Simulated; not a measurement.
Start of a relaxation of zinc blende BN, (110) cell, strained to BN +3.0% (held in plane at the lattice of BN strained by +3 %):

```xyz
4
Lattice="2.6399 0.0000 0.0000 0.0000 3.7334 0.0000 0.0000 0.0000 2.5092" Properties=species:S:1:pos:R:3 pbc="T T T"
B      0.0000     0.0000     0.0000
N      1.3200     0.9334     0.0000
B      1.3200     1.8667     1.2546
N      0.0000     2.8001     1.2546
```

Calculation: PBE (plane waves to 420 eV, PAW). No spin–orbit coupling. Its k-point mesh 12×8×12, Fermi–Dirac width 0.01 eV.

Held fixed: cell quantities a, b, angles; free forces relaxed under 0.01 eV/Å.

What does it relax into, and how much energy is released?

The energy falls by 0.017 eV, and the end has space group Imm2, which the start had and the run cannot lower.

```xyz
4
Lattice="2.6399 0.0000 0.0000 0.0000 3.7334 0.0000 0.0000 0.0000 2.5483" Properties=species:S:1:pos:R:3 pbc="T T T"
B      0.0000    -0.0010     0.0000
N      1.3200     0.9344     0.0000
B      1.3200     1.8657     1.2741
N      0.0000     2.8011     1.2741
```
